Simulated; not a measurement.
Start from SiO2 in the β-quartz structure (space group P6_222, No. 180; a = 5.105 Å, c = 5.585 Å).

(Cell as relaxed with PBE.)

Levels (PAW): PBE (420 eV, no spin-orbit coupling); r2SCAN (500 eV, spin-orbit coupling left out).

Each level relaxes its own structure.

```tsv
base	PBE	r2SCAN
volume per atom	14.01 Å³	13.65 Å³
lattice parameter a	5.105 Å	5.059 Å
band gap	5.55 eV	6.30 eV
```

It is then changed as follows: hydrostatic tension (pressure −2 GPa).

```tsv
quantity	PBE	r2SCAN
volume per atom	14.22 Å³	13.84 Å³
c/a ratio	1.092	1.093
```

PBE's volume per atom lies 0.387 Å³ above r2SCAN's (2.8 %). Neither level is exact; r2SCAN is the comparison here, not a measurement.

Load acts through the strain it causes; cell and atoms are relaxed under it. The relaxations kept the symmetry of β-quartz, the high-temperature form; at low temperature quartz distorts to the less symmetric α form, which was not run. No phonon test of stability was made.
